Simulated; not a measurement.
```yaml
crystal:
  lattice:
    - [4.37775, 0.00000, 0.00000]
    - [0.00000, 6.17891, 0.00000]
    - [0.00000, 0.00000, 29.00283]
  atoms:
    - { symbol: Al, position: [0.00000, 0.99833, 0.99795] }
    - { symbol: As, position: [0.50000, 0.22802, 0.99874] }
    - { symbol: Al, position: [0.50000, 0.49172, 0.06493] }
    - { symbol: As, position: [0.00000, 0.73083, 0.06424] }
    - { symbol: Al, position: [0.00000, 0.99014, 0.13204] }
    - { symbol: As, position: [0.50000, 0.23122, 0.13229] }
    - { symbol: Al, position: [0.50000, 0.48993, 0.19984] }
    - { symbol: As, position: [0.00000, 0.73142, 0.19984] }
    - { symbol: Al, position: [0.00000, 0.99014, 0.26763] }
    - { symbol: As, position: [0.50000, 0.23122, 0.26738] }
    - { symbol: Al, position: [0.50000, 0.49172, 0.33475] }
    - { symbol: As, position: [0.00000, 0.73083, 0.33543] }
    - { symbol: Al, position: [0.00000, 0.99833, 0.40173] }
    - { symbol: As, position: [0.50000, 0.22802, 0.40094] }
    - { symbol: In, position: [0.50000, 0.50766, 0.47292] }
    - { symbol: As, position: [0.00000, 0.76546, 0.47209] }
    - { symbol: In, position: [0.00000, 0.01272, 0.54845] }
    - { symbol: As, position: [0.50000, 0.26414, 0.54929] }
    - { symbol: In, position: [0.50000, 0.51479, 0.62459] }
    - { symbol: As, position: [0.00000, 0.76459, 0.62429] }
    - { symbol: In, position: [0.00000, 0.01510, 0.69984] }
    - { symbol: As, position: [0.50000, 0.26432, 0.69984] }
    - { symbol: In, position: [0.50000, 0.51479, 0.77508] }
    - { symbol: As, position: [0.00000, 0.76459, 0.77538] }
    - { symbol: In, position: [0.00000, 0.01272, 0.85122] }
    - { symbol: As, position: [0.50000, 0.26414, 0.85038] }
    - { symbol: In, position: [0.50000, 0.50766, 0.92676] }
    - { symbol: As, position: [0.00000, 0.76546, 0.92759] }
```

Levels used, each named beside its values: PBE (plane waves to 420 eV, PAW); HSE06 (plane waves to 420 eV, PAW); HSE06 with spin-orbit coupling (plane waves to 420 eV, PAW). Geometries and values that name no level are of the first. Values not marked SOC have no spin–orbit coupling; PBE gaps are too small against experiment. Its k-point mesh 7×5×1, Fermi–Dirac width 0.01 eV. HSE06 ran on meshes of its own (4×3×1, 5×3×5); its edges and gaps are taken over the mesh and over extra points off it, mostly where PBE has its edges.

Problem. This cell holds two materials in layers. Name them, and give its gap and band alignment.

Solution. A (110) superlattice of 7 layers of AlAs and 7 of InAs (both in the zinc blende type), in-plane lattice that of InAs; the cell holds Al7As14In7; the substrate's cell, relaxed on its own mesh, departs from cubic by 0.2 %. Offsets are the edge of InAs less that of AlAs.
- strain of bulk AlAs held on this lattice, in plane and along the normal: +8.07 and +7.86 %, then -3.08 %
- PBE gap of the superlattice over the mesh and listed points off it: 0.05 eV
- HSE06 gap of the superlattice over the mesh and listed points off it: 0.53 eV
- HSE06+SOC gap of the superlattice over the mesh and listed points off it: 0.45 eV
- valence offset with the HSE06 line-up: +0.07 eV
- conduction offset with the HSE06 line-up: -0.73 eV
